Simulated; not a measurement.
Start of a relaxation of fcc Pt (0 0 1) on cubic LaAlO3 (0 0 1) (film strained to the substrate, faces as cut), prepared with a machine-learned potential:

```yaml
crystal:
  lattice:
    - [3.81235, 0.00000, 0.03684]
    - [0.00000, 3.81235, 0.00000]
    - [1.20574, -1.90617, 28.07266]
  atoms:
    - { symbol: La, position: [0.99971, 0.06090, 0.12183] }
    - { symbol: Al, position: [0.52338, 0.53093, 0.06190] }
    - { symbol: O, position: [0.02482, 0.52982, 0.05964] }
    - { symbol: O, position: [0.52572, 0.03002, 0.06004] }
    - { symbol: O, position: [0.49640, 0.56338, 0.12671] }
    - { symbol: La, position: [0.94302, 0.13023, 0.26050] }
    - { symbol: Al, position: [0.46901, 0.59673, 0.19349] }
    - { symbol: O, position: [0.96859, 0.59687, 0.19373] }
    - { symbol: O, position: [0.46712, 0.09689, 0.19376] }
    - { symbol: O, position: [0.44290, 0.63058, 0.26105] }
    - { symbol: La, position: [0.89011, 0.20087, 0.40176] }
    - { symbol: Al, position: [0.41731, 0.66428, 0.32861] }
    - { symbol: O, position: [0.91741, 0.66407, 0.32817] }
    - { symbol: O, position: [0.41715, 0.16411, 0.32821] }
    - { symbol: O, position: [0.39200, 0.69774, 0.39539] }
    - { symbol: Al, position: [0.36721, 0.73031, 0.46067] }
    - { symbol: O, position: [0.86711, 0.73113, 0.46226] }
    - { symbol: O, position: [0.36750, 0.23122, 0.46244] }
    - { symbol: Pt, position: [0.92582, 0.82445, 0.64891] }
    - { symbol: Pt, position: [0.42599, 0.32446, 0.64893] }
    - { symbol: Pt, position: [0.45411, 0.78645, 0.57289] }
    - { symbol: Pt, position: [0.95475, 0.28662, 0.57324] }
    - { symbol: Pt, position: [0.86510, 0.90134, 0.80268] }
    - { symbol: Pt, position: [0.36521, 0.40128, 0.80255] }
    - { symbol: Pt, position: [0.39636, 0.86285, 0.72570] }
    - { symbol: Pt, position: [0.89643, 0.36279, 0.72557] }
    - { symbol: Pt, position: [0.79548, 0.97755, 0.95511] }
    - { symbol: Pt, position: [0.29564, 0.47796, 0.95592] }
    - { symbol: Pt, position: [0.33050, 0.93968, 0.87935] }
    - { symbol: Pt, position: [0.83050, 0.43974, 0.87949] }
```

Level of theory: PBE (plane waves to 420 eV, PAW). Spin–orbit coupling is left out; the runs are not spin-polarised. Its k-point mesh 8×8×1, Fermi–Dirac width 0.05 eV.

Held fixed: cell quantities a, b, gamma; free forces relaxed under 0.04 eV/Å.

Task: What does it relax into, and how much energy is released?

Result: The energy falls by 2.253 eV, and the end has space group Cm, which the start had and the run cannot lower.

```yaml
crystal:
  lattice:
    - [3.80716, 0.00000, 0.20228]
    - [0.00000, 3.81235, 0.00000]
    - [2.43812, -1.90618, 26.43730]
  atoms:
    - { symbol: La, position: [0.06468, 0.05823, 0.11646] }
    - { symbol: Al, position: [0.63482, 0.52342, 0.04683] }
    - { symbol: O, position: [0.13428, 0.52352, 0.04703] }
    - { symbol: O, position: [0.63541, 0.02354, 0.04708] }
    - { symbol: O, position: [0.56383, 0.55870, 0.11740] }
    - { symbol: La, position: [0.91806, 0.13121, 0.26241] }
    - { symbol: Al, position: [0.49067, 0.59505, 0.19010] }
    - { symbol: O, position: [0.99116, 0.59484, 0.18968] }
    - { symbol: O, position: [0.49111, 0.09485, 0.18970] }
    - { symbol: O, position: [0.41799, 0.63117, 0.26233] }
    - { symbol: La, position: [0.77119, 0.20420, 0.40839] }
    - { symbol: Al, position: [0.34535, 0.66733, 0.33465] }
    - { symbol: O, position: [0.84505, 0.66746, 0.33491] }
    - { symbol: O, position: [0.34505, 0.16745, 0.33489] }
    - { symbol: O, position: [0.27219, 0.70363, 0.40725] }
    - { symbol: Al, position: [0.20116, 0.73896, 0.47790] }
    - { symbol: O, position: [0.70189, 0.73877, 0.47755] }
    - { symbol: O, position: [0.20069, 0.23875, 0.47749] }
    - { symbol: Pt, position: [0.03185, 0.82142, 0.64291] }
    - { symbol: Pt, position: [0.53191, 0.32137, 0.64281] }
    - { symbol: Pt, position: [0.59808, 0.78117, 0.56272] }
    - { symbol: Pt, position: [0.09807, 0.28130, 0.56298] }
    - { symbol: Pt, position: [0.87835, 0.90120, 0.80239] }
    - { symbol: Pt, position: [0.37848, 0.40111, 0.80222] }
    - { symbol: Pt, position: [0.45672, 0.86125, 0.72252] }
    - { symbol: Pt, position: [0.95682, 0.36118, 0.72236] }
    - { symbol: Pt, position: [0.73582, 0.98105, 0.96178] }
    - { symbol: Pt, position: [0.23580, 0.48116, 0.96200] }
    - { symbol: Pt, position: [0.30291, 0.94100, 0.88194] }
    - { symbol: Pt, position: [0.80300, 0.44094, 0.88182] }
```
